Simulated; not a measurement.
Take CsPbBr3 in the cubic perovskite structure (space group Pm-3m, No. 221) as the base.

```yaml
crystal:
  lattice:
    - [6.00277, 0.00000, 0.00000]
    - [0.00000, 6.00277, 0.00000]
    - [0.00000, 0.00000, 6.00277]
  atoms:
    - { symbol: Cs, position: [0.00000, 0.00000, 0.00000] }
    - { symbol: Pb, position: [0.50000, 0.50000, 0.50000] }
    - { symbol: Br, position: [0.00000, 0.50000, 0.50000] }
    - { symbol: Br, position: [0.50000, 0.50000, 0.00000] }
    - { symbol: Br, position: [0.50000, 0.00000, 0.50000] }
```

Cartesian axes are those of the cell as printed.

The values are results of PBE, no SOC, earlier PAW set, not measurements.

For the base:

```
Quantity                         Result
-----------------------------  --------
Band gap                        1.79 eV
Shortest interatomic distance   3.001 Å
Pressure                       0.00 GPa
```

Now apply this change: strain tensor (xx, yy, zz, yz, xz, xy) = (+0.00, −0.17, −0.50, +0.41, +0.28, −1.19) %; the atoms relax in the strained cell.

### Question
How does this affect the band gap, shortest interatomic distance, pressure and energy relative to the base?

### Answer
The band gap drops by 0.07 eV to 1.72 eV; the shortest interatomic distance decreases by 0.015 Å to 2.986 Å; the pressure (mean of the normal stresses, compression positive) goes from zero to 0.13 GPa; the energy goes up by 0.6 meV/atom.

With Pb present, leaving out spin-orbit coupling can change the band edges. No phonon test of stability was made. Many cubic perovskites are stable only at high temperature; tilts and polar distortions were not tested. This is not the structure that CsPbBr3 has at room temperature and ambient pressure.
